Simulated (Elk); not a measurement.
**Short convergence ladders for Al (Fm-3m, 1 atom in the cell)**

```
Al
1.0
    0.00000     2.03107     2.03107
    2.03107     0.00000     2.03107
    2.03107     2.03107     0.00000
Al
1
Cartesian
  0.00000   0.00000   0.00000
```

Base method: Elk with PBEsol, all-electron FP-LAPW, Elk's shipped species files, APW+lo basis with extra local orbitals.

Base settings: xctype = 22; rgkmax = 8; stype = 3; swidth = 0.00367493 Ha; ngridk = 8 8 8; gmaxvr = 16 1/bohr; nxlo = 2; lorbcnd = true; lmaxi = 2.

**The width of Fermi-Dirac smearing**

In this ladder: ngridk = 13 13 13.

Narrow widths need finer meshes than wide ones, so the last steps can hold mesh noise.

Only quantities that move along the ladder and can be compared are tabulated; pressure and forces are left out, as mesh noise rules them at narrow widths.

| swidth | free energy less the last step's (meV/atom) | energy extrapolated to zero width less the last step's (meV/atom) |
|---|---|---|
| 0.0367493 Ha | -672.41 | -2.91 |
| 0.0183747 Ha | -169.44 | -3.40 |
| 0.0110248 Ha | -61.51 | -1.83 |
| 0.00734986 Ha | -26.95 | -0.61 |
| 0.00367493 Ha | -5.47 | 0.03 |
| 0.00183747 Ha | 0.00 | 0.00 |

Widest swidth that holds the free energy within 5 meV/atom: not settled: the last two steps still differ by 5.5 meV/atom, over half the tolerance, so the ladder does not show it.

Widest swidth that holds the energy extrapolated to zero width within 2 meV/atom of the last step, with all finer ones: 0.0110248 Ha; the step before is off by 3.4 meV/atom.

The extrapolation to zero width removes most of the smearing's effect on the energy.

**The width of Methfessel-Paxton smearing**

In this ladder: stype = 1; ngridk = 13 13 13.

Narrow widths need finer meshes than wide ones, so the last steps can hold mesh noise.

Only quantities that move along the ladder and can be compared are tabulated; pressure and forces are left out, as mesh noise rules them at narrow widths.

| swidth | total energy (no entropy term) less the last step's (meV/atom) |
|---|---|
| 0.0367493 Ha | 0.34 |
| 0.0183747 Ha | 1.79 |
| 0.0110248 Ha | 0.10 |
| 0.00734986 Ha | -0.30 |
| 0.00367493 Ha | -0.19 |
| 0.00183747 Ha | 0.00 |

Widest swidth that holds the total energy (no entropy term) within 1 meV/atom of the last step, with all finer ones: 0.0110248 Ha; the step before is off by 1.8 meV/atom.

On the base run: the starting cell has typed, rounded lattice constants, without a prior relaxation at this level. Its lattice was rescaled by up to half a per cent. Values depend on the basis (sphere radii, cutoffs, local orbitals), which need not be converged.

Left out of this page: 4 runs of the series outside the window shown, repeating another row's setting, or not comparable.
